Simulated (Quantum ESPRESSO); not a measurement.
**Quick settings and what they miss: the (001) slab of Ge(SbTe2)2 (cut from a parent of space group no. 119; 14 atoms in the cell)**

Self-consistent single point.

```yaml
crystal:
  lattice:
    - [6.23664, 0.00000, 0.00000]
    - [0.00000, 6.23664, 0.00000]
    - [0.00000, 0.00000, 23.11900]
  atoms:
    - { symbol: Ge, position: [0.00000, 0.00000, 0.69637] }
    - { symbol: Ge, position: [0.50000, 0.50000, 0.43462] }
    - { symbol: Sb, position: [0.50000, 0.50000, 0.69637] }
    - { symbol: Sb, position: [0.50000, 0.00000, 0.30374] }
    - { symbol: Sb, position: [0.00000, 0.00000, 0.43462] }
    - { symbol: Sb, position: [0.00000, 0.50000, 0.56549] }
    - { symbol: Te, position: [0.00000, 0.50000, 0.69722] }
    - { symbol: Te, position: [0.00000, 0.50000, 0.43377] }
    - { symbol: Te, position: [0.00000, 0.00000, 0.30278] }
    - { symbol: Te, position: [0.50000, 0.50000, 0.30471] }
    - { symbol: Te, position: [0.50000, 0.00000, 0.43546] }
    - { symbol: Te, position: [0.50000, 0.00000, 0.69552] }
    - { symbol: Te, position: [0.50000, 0.50000, 0.56453] }
    - { symbol: Te, position: [0.00000, 0.00000, 0.56646] }
```

Computed with PBE, PSlibrary PAW (PBE) pseudopotentials (plane waves; Quantum ESPRESSO).

Base settings: ecutwfc = 40 Ry; ecutrho = 240 Ry; occupations = smearing; smearing = methfessel-paxton; degauss = 0.0099958 Ry; mixing_mode = local-TF; K_POINTS = automatic 3 3 1 0 0 0; conv_thr = 1e-10 Ry; mixing_beta = 0.4.

Tight run (finer mesh or higher cutoff; not a proven limit): ecutwfc: 40 Ry → 56 Ry; ecutrho: 240 Ry → 336 Ry; conv_thr: 1e-10 Ry → 7.3e-11 Ry; K_POINTS: automatic 3 3 1 0 0 0 → automatic 5 5 1 0 0 0. It gave Fermi level (on the code's own zero) 0.36 eV; pressure averaged over the cell with its vacuum -1.33 GPa; largest force (vector length) 0.933 eV/Å.

Quick runs, as changes from the base:
- A: the base itself
- B: K_POINTS: automatic 3 3 1 0 0 0 → automatic 4 4 1 0 0 0
- C: ecutwfc: 40 Ry → 32 Ry; ecutrho: 240 Ry → 192 Ry; K_POINTS: automatic 3 3 1 0 0 0 → automatic 2 2 1 0 0 0
- D: ecutwfc: 40 Ry → 20 Ry; ecutrho: 240 Ry → 120 Ry; smearing: methfessel-paxton → fermi-dirac; degauss: 0.0099958 Ry → 0.0147 Ry; conv_thr: 1e-10 Ry → 7.3e-05 Ry; K_POINTS: automatic 3 3 1 0 0 0 → automatic 4 4 1 0 0 0

Energies are extrapolated to zero smearing width, which holds to low order in the width alone (under cold and Methfessel-Paxton smearing the free energy itself is taken).

The count of work is k-points × plane waves × bands × iterations; it is no time. Core times come from one kind of shared machine and are given to one figure; runs under 30 s give none.

The starting cell comes from a database of computed structures (which also holds hypothetical and non-ambient phases and stackings), without a prior relaxation at this level. The slab is cut from that crystal, and its faces are unrelaxed. Its lattice was rescaled in the plane by a random factor within 2.5 % of one. Spin polarisation is off, though cut faces can carry moments; a gap of a slab can lie between surface states. The two faces of this cut differ, and no dipole correction was used. In the base run, forces exceed 1 eV/Å.

```tsv
run	energy less tight (meV/atom)	largest miss in a force vector (eV/Å)	count of work / tight	core time / tight (rough)
A	-36.9	0.315	0.27	0.4
B	11.5	0.251	0.63	0.8
C	236.6	0.826	0.23	0.4
D	15.6	0.189	0.097	0.2
```

Among the runs at the tight run's level, the energy misses run in size, whatever their sign, from 11.5 to 236.6 meV/atom.

Left out of this page: 2 runs of the series outside the window shown, repeating another row's setting, or not comparable.
